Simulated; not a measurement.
Some atoms of an NVE trajectory of AlN (zinc blende; a metastable form), cell Al32N32, started from the crystal [in the run: it stayed crystalline; mean temperature 1420 K (target 1400 K); density 3.11 g/cm³, volume +4 % from the start crystal's]; time step 1.0 fs, velocity Verlet. Calculation: PBE (plane waves, PAW). On the run's last frame a denser k-mesh moved the forces by 0.023 eV/Å rms, the static pressure by 0.21 GPa and the free energy by -15 meV/atom, which is about how far such values are converged.

```
atom  mass (u)                 x y z (Å)                       v (Å/fs)                F (eV/Å)
----  --------  ------------------------  -----------------------------  ----------------------
N3      14.007   3.70085 0.98002 0.69788  -0.005698 -0.003540 -0.002755  -1.2737 -2.0903 1.9113
N19     14.007   3.51541 5.23294 0.92378   -0.002809 -0.004079 0.004396  0.5833 -0.4938 -2.0821
N35     14.007   8.10273 0.71042 0.96891   0.002959 -0.026700 -0.016351   1.0970 1.9289 -1.8463
Al38    26.982   4.58719 1.92949 2.09574    0.001323 0.002699 -0.004217   2.2594 0.0394 -1.0397
Al40    26.982  6.94315 1.82609 -0.17100    -0.020661 0.000999 0.000891  -0.5047 1.2159 -0.0348
N50     14.007   5.77084 7.56071 0.57979   -0.004921 -0.011905 0.012317  -0.6711 -0.5917 3.3372
```

Problem. Give their positions one step later.

Solution. x' = x + vΔt + FΔt²/(2m), with 1 eV/(Å·u) = 0.0096485 Å/fs².
```json
[
 {"atom": "N3", "x' y' z' (Å)": "3.69471 0.97576 0.69579"},
 {"atom": "N19", "x' y' z' (Å)": "3.51280 5.22869 0.92746"},
 {"atom": "N35", "x' y' z' (Å)": "8.10607 0.68438 0.95192"},
 {"atom": "Al38", "x' y' z' (Å)": "4.58892 1.93220 2.09134"},
 {"atom": "Al40", "x' y' z' (Å)": "6.92240 1.82731 -0.17011"},
 {"atom": "N50", "x' y' z' (Å)": "5.76568 7.54860 0.59326"}
]
```
